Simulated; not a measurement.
## Stackings of GaN-ML on MoSe2

Shifts are of the upper layer in fractions of its own cell; each row is held in its registry by symmetry or ends near it. The vacuum step is the top level less the bottom one. Sheets (MoSe2 trigonal-prismatic (1H); with Se of the lower layer towards Ga/N of the upper; GaN-ML a predicted or substrate-bound sheet, here free; layers strained to one cell).

Level of theory: PBE+D3(BJ) (plane waves to 420 eV, PAW). Spin–orbit coupling is left out; the runs are not spin-polarised; PBE gaps are too small against experiment. A dipole correction is on.

```tsv
registry and contact	space group	spacing (Å)	energy over the lowest (meV/Å²)	vacuum step (eV)	PBE gap (eV)
antiparallel, no shift; facing Ga atop Se	P3m1	3.10	0.0	+0.33	1.40
antiparallel, shifted by (1/3,2/3); facing N atop Se	P3m1	3.61	10.0	-0.15	1.56
antiparallel, shifted by (2/3,1/3); facing atoms over hollows or bridges	P3m1	3.13	2.8	-0.15	1.49
parallel, no shift; facing N atop Se	P3m1	3.58	9.8	-0.16	1.56
parallel, shifted by (1/3,2/3); facing Ga atop Se	P3m1	3.11	0.9	+0.26	1.36
parallel, shifted by (2/3,1/3); facing atoms over hollows or bridges	P3m1	3.16	2.6	-0.07	1.57
```
